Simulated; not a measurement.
**What Ce on a Na site does to NaF**

The reference is a 16-atom supercell of NaF in the rock salt structure (space group Fm-3m, No. 225; a = 4.702 Å) at its relaxed geometry.

One thing is altered: a neutral Ce on a Na site, atoms relaxed at fixed cell, starting from a slightly rattled geometry.

Calculations: PBE/PAW, scalar-relativistic without spin-orbit coupling. k-mesh 5×5×5 (Γ-centred); smearing 0.01 eV (Fermi–Dirac).

```tsv
quantity	base	changed	shift
pressure	0.0 GPa	8.9 GPa	+8.9 GPa
largest displacement of a host atom from its site in the perfect cell	–	0.17 Å	–
mean distance from the defect site to its nearest host atoms	2.35 Å	2.43 Å	+0.08 Å
```

Other magnetic orders, which the real material may have, were not ruled out. The 4f electrons are in the valence with no U and their state was not checked, so volumes and moments can be off. The cell is small, so the values are those of an ordered compound at a high defect concentration; dilute-limit values will differ. A case with no gap was solved on a k-mesh chosen for an insulator, which is coarse for it. No Hubbard U is applied, and correlation can decide whether such a compound is a metal. The defect cell is spin-polarised and ends with 2.1 μB.
